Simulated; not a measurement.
Take MgTe in the zinc blende structure (space group F-43m, No. 216) as the base.

```
CELL_PARAMETERS angstrom
      0.00000     3.21965     3.21965
      3.21965     0.00000     3.21965
      3.21965     3.21965     0.00000
ATOMIC_POSITIONS crystal
  Mg 0.00000 0.00000 0.00000
  Te 0.25000 0.25000 0.25000
```

Cartesian axes are those of the cell as printed.

Level of theory: PBEsol (plane waves to 420 eV, PAW, no spin-orbit coupling).

It is then changed as follows: tensor shear ε_xy = +1.14 % (engineering shear γ = 0.0228), atoms relaxed at fixed cell.

Q: Predict the stress tensor and what it implies for the stiffness.

A: Stress of the strained cell less that of the base (GPa, compression positive):
```
   0.00   -0.37    0.00
  -0.37    0.00    0.00
   0.00    0.00   -0.01
```

Then −Δσ/γ with γ = 2ε = 0.0228 gives relaxed-ion elastic constants: C66 ≈ 16 GPa.

No phonon test of stability was made.

The program is a quantum-chemistry and plane-wave code.
